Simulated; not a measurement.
Take BaTiO3 (space group Amm2, No. 38) as the base.

```yaml
crystal:
  lattice:
    - [3.94969, 0.00000, 0.00000]
    - [0.00000, 2.82856, 2.83888]
    - [0.00000, -2.82856, 2.83888]
  atoms:
    - { symbol: Ba, position: [0.00000, 0.00368, 0.00368] }
    - { symbol: Ti, position: [0.50000, 0.51649, 0.51649] }
    - { symbol: O, position: [0.50000, 0.98139, 0.49030] }
    - { symbol: O, position: [0.50000, 0.49030, 0.98139] }
    - { symbol: O, position: [0.00000, 0.48803, 0.48803] }
```

Method: PBEsol/PAW, no spin-orbit coupling.

Carriers are added at fixed cell with a uniform background; the Fermi–Dirac width is that of 300 K.

One change was made to it. Results:

```json
[
 {"quantity": "gap between the host's bands", "base": "2.15 eV", "after": "1.96 eV"},
 {"quantity": "Fermi level relative to the doped band's edge (positive inside the band; to 0.05 eV)", "base": "–", "after": "+0.20 eV"},
 {"quantity": "gap character", "base": "indirect, E₀ → Γ", "after": "indirect, A₀ → Γ"},
 {"quantity": "largest internal atomic displacement", "base": "–", "after": "0.083 Å"}
]
```

Which of these changes matches the shifts?
A) electrons 1.0×10^22 cm⁻³
B) electrons 2.0×10^21 cm⁻³
C) holes 2.0×10^22 cm⁻³

B, electrons 2.0×10^21 cm⁻³. For comparison, the gap between the host's bands in the other runs: holes 2.0×10^22 cm⁻³ gives 2.26 eV; electrons 1.0×10^22 cm⁻³ gives 2.52 eV.

Charged cell with a jellium background: band edges are those of the host's band count, energies are not comparable with the neutral cell, and many-body gap narrowing is missing. No phonon test of stability was made. All final runs are without spin polarisation. This is not the structure that BaTiO3 has at room temperature and ambient pressure. k-point labels follow each cell's own Brillouin zone.
